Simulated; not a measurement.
Start of a relaxation of (Ti,Si)O2 alloy cell TiO16Si7 (anatase start), prepared with a machine-learned potential:

```
CELL_PARAMETERS angstrom
     -1.77457    -5.33083     4.32266
      5.33083     1.77457     4.32266
     -5.32872     5.32872     4.31821
ATOMIC_POSITIONS crystal
  Si 0.62455 0.12555 0.25163
  Si 0.99406 0.00594 0.00000
  Si 0.50569 0.49431 0.00000
  Si 0.87445 0.37545 0.74837
  Si 0.24600 0.24539 0.49672
  Si 0.75461 0.75400 0.50328
  Ti 0.12660 0.62553 0.24758
  Ti 0.37447 0.87340 0.75242
  Si 0.62372 0.37628 0.50000
  Si 0.99559 0.24507 0.24905
  Si 0.50779 0.75293 0.25196
  Si 0.87223 0.62447 0.99549
  Si 0.24707 0.49221 0.74803
  Si 0.75493 0.00441 0.75095
  Si 0.12376 0.87624 0.50000
  Si 0.37553 0.12777 0.00451
  O  0.78131 0.53184 0.60461
  O  0.15181 0.39344 0.35659
  O  0.66159 0.90851 0.35439
  O  0.02399 0.78577 0.09491
  O  0.40492 0.64050 0.85580
  O  0.90781 0.16077 0.85468
  O  0.27532 0.03587 0.59761
  O  0.53188 0.28289 0.10785
  O  0.77909 0.28071 0.35450
  O  0.15334 0.15646 0.10856
  O  0.66112 0.65894 0.10065
  O  0.02944 0.52994 0.85191
  O  0.40378 0.40184 0.60312
  O  0.91208 0.91288 0.60744
  O  0.29591 0.79340 0.36223
  O  0.54418 0.04486 0.86400
  O  0.20660 0.70409 0.63777
  O  0.59816 0.59622 0.39688
  O  0.08712 0.08792 0.39256
  O  0.47006 0.97056 0.14809
  O  0.84354 0.84666 0.89144
  O  0.34106 0.33888 0.89935
  O  0.71929 0.22091 0.64550
  O  0.95514 0.45582 0.13600
  O  0.46816 0.21869 0.39539
  O  0.83923 0.09219 0.14532
  O  0.35950 0.59508 0.14420
  O  0.71711 0.46812 0.89215
  O  0.09149 0.33841 0.64561
  O  0.60656 0.84819 0.64341
  O  0.96413 0.72468 0.40239
  O  0.21423 0.97601 0.90509
```

All values below come from PBE (plane waves to 420 eV, PAW). No spin–orbit coupling; the runs are not spin-polarised. Its k-point mesh 3×3×3, Fermi–Dirac width 0.01 eV.

Held fixed: nothing of the cell; free forces relaxed under 0.03 eV/Å.

Question: What does it relax into, and how much energy is released?

Answer: The energy falls by 0.141 eV, and the end has space group C2, which the start had and the run cannot lower.

```
CELL_PARAMETERS angstrom
     -1.77987    -5.34690     4.33848
      5.34690     1.77987     4.33848
     -5.34547     5.34547     4.33453
ATOMIC_POSITIONS crystal
  Si 0.62433 0.12579 0.25203
  Si 0.99561 0.00439 0.00000
  Si 0.50427 0.49573 0.00000
  Si 0.87421 0.37567 0.74797
  Si 0.24496 0.24468 0.49654
  Si 0.75532 0.75504 0.50346
  Ti 0.12573 0.62401 0.24749
  Ti 0.37599 0.87427 0.75251
  Si 0.62331 0.37669 0.50000
  Si 0.99469 0.24412 0.24866
  Si 0.50756 0.75335 0.25221
  Si 0.87187 0.62454 0.99476
  Si 0.24665 0.49244 0.74779
  Si 0.75588 0.00531 0.75134
  Si 0.12438 0.87562 0.50000
  Si 0.37546 0.12813 0.00524
  O  0.77949 0.53045 0.60311
  O  0.14905 0.39126 0.35422
  O  0.66006 0.90727 0.35391
  O  0.02300 0.78121 0.09247
  O  0.40117 0.63846 0.85371
  O  0.90807 0.15948 0.85378
  O  0.27336 0.03310 0.59744
  O  0.52952 0.28256 0.10744
  O  0.77783 0.27949 0.35310
  O  0.15087 0.15470 0.10870
  O  0.66093 0.65807 0.09898
  O  0.02740 0.52895 0.85010
  O  0.40134 0.40054 0.60200
  O  0.91158 0.91128 0.60623
  O  0.29332 0.79082 0.36109
  O  0.54292 0.04249 0.86347
  O  0.20918 0.70668 0.63891
  O  0.59946 0.59866 0.39800
  O  0.08872 0.08842 0.39377
  O  0.47105 0.97260 0.14990
  O  0.84530 0.84913 0.89130
  O  0.34193 0.33907 0.90102
  O  0.72051 0.22217 0.64690
  O  0.95751 0.45708 0.13653
  O  0.46955 0.22051 0.39689
  O  0.84052 0.09193 0.14622
  O  0.36154 0.59883 0.14629
  O  0.71744 0.47048 0.89256
  O  0.09273 0.33994 0.64609
  O  0.60874 0.85095 0.64578
  O  0.96690 0.72664 0.40256
  O  0.21879 0.97700 0.90753
```
